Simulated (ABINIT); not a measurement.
## Short convergence ladders for BAs (R3m, 2 atoms in the cell)

```xyz
2
Lattice="0.0000 2.3828 2.3828 2.3828 0.0000 2.3828 2.3828 2.3828 0.0000" Properties=species:S:1:pos:R:3 pbc="T T T"
B      0.0289     0.0289     0.0289
As     1.1914     1.1914     1.1914
```

Base method: PBE, norm-conserving pseudopotentials (PseudoDojo nc-sr-05 PBE standard) (plane waves; ABINIT).

Base settings: pseudos = [B.upf, As.upf]; ecut = 84 Ry; occopt = 3; tsmear = 0.02 eV; ngkpt = 3 3 3; nshiftk = 1; shiftk = 0 0 0; potentials = PseudoDojo nc-sr-05 PBE standard; nband = 14; kptopt = 1.

The count of work is k-points × plane waves × bands × iterations; it is no time. 

**The cutoff for other potential files**

Level: DFT, PBE, plane waves, norm-conserving pseudopotentials (PseudoDojo nc-sr-05 PBE stringent).

In this ladder: nband = 18; potentials = PseudoDojo nc-sr-05 PBE stringent.

The second cell is the first with its lattice scaled by 0.98.

The mesh stays at the base's, so the ladder's end is converged at best in this setting alone.

Only quantities that move along the ladder and can be compared are tabulated; the gap is left out on so coarse a mesh.

| ecut | free energy less the last step's (meV/atom) | energy of the compressed cell less the first (meV/atom) | pressure (GPa) | largest difference of a force vector from the last step's (eV/Å) | count of work / last |
|---|---|---|---|---|---|
| 46 Ry | 69101.89 | 283.74 | -2577.86 | 0.044 | 0.094 |
| 58 Ry | 17313.01 | -190.16 | -1011.35 | 0.106 | 0.13 |
| 72 Ry | 2062.32 | 116.56 | -197.32 | 0.001 | 0.20 |
| 88 Ry | 67.39 | 61.88 | -5.78 | 0.001 | 0.28 |
| 104 Ry | 2.67 | 55.92 | 6.22 | 0.000 | 0.35 |
| 124 Ry | 1.84 | 55.92 | 6.27 | 0.000 | 0.46 |
| 156 Ry | 0.67 | 55.91 | 6.26 | 0.000 | 0.65 |
| 208 Ry | 0.00 | 55.91 | 6.29 | 0.000 | 1.0 |

Coarsest ecut that holds the pressure within 0.2 GPa of the last step, with all finer ones: 104 Ry, at 0.35 of the last step's count of work; the step before is off by 12 GPa.

Coarsest ecut that holds the energy of the compressed cell less the first within 2 meV/atom of the last step, with all finer ones: 104 Ry, at 0.35 of the last step's count of work; the step before is off by 6.0 meV/atom.

Coarsest ecut that holds the forces within 0.02 eV/Å of the last step, with all finer ones: 72 Ry, at 0.20 of the last step's count of work; the step before is off by 0.11 eV/Å.

The energy difference between the two cells stays within 1 meV/atom of the last step's from 104 Ry on, the total only from 156 Ry on: much of the error is common to both cells and cancels.

At the lowest cutoff the pressure lies 2580 GPa under the last step's, the usual sign of Pulay stress in an incomplete plane-wave basis.

**The setting fft**

The mesh stays at the base's, so the ladder's end is converged at best in this setting alone.

Only quantities that move along the ladder and can be compared are tabulated; the gap is left out on so coarse a mesh.

```tsv
boxcutmin	free energy less the last step's (meV/atom)	pressure (GPa)	largest difference of a force vector from the last step's (eV/Å)
1.2	-41.02	10.19	0.113
1.5	-0.07	6.36	0.000
1.8	0.00	6.35	0.000
2.5	0.00	6.35	0.000
```

Coarsest boxcutmin that holds the free energy within 5 meV/atom of the last step, with all finer ones: 1.5; the step before is off by 41 meV/atom.

Coarsest boxcutmin that holds the pressure within 0.05 GPa of the last step, with all finer ones: 1.5; the step before is off by 3.8 GPa.

Coarsest boxcutmin that holds the forces within 0.02 eV/Å of the last step, with all finer ones: 1.5; the step before is off by 0.11 eV/Å.

On the base run: the starting cell has typed, rounded lattice constants, without a prior relaxation at this level. Its lattice was rescaled by up to half a per cent. One atom was moved a little off its site on purpose. In the base run, with a pressure of about 6 GPa the cell is away from its equilibrium volume at this level. In the base run, forces exceed 1 eV/Å.
